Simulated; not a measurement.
How the c axis length of TaSe2 (P6₃/mmc, No. 194) moves with the method

No measured value is used here.

Problem. Put these levels in order of the c axis length that they give for TaSe2 (P6₃/mmc, No. 194), smallest first: LDA, PBE-D3(BJ), PBE-D4, PBEsol.

Solution. LDA (12.220 Å), PBE-D3(BJ) (12.366 Å), PBE-D4 (12.585 Å), PBEsol (12.649 Å)

Density-functional levels without +SOC have no spin–orbit coupling. K meshes differ between the levels. The program's density-functional and Hartree–Fock values are scalar-relativistic unless marked +SOC, with PAW data made under PBE.
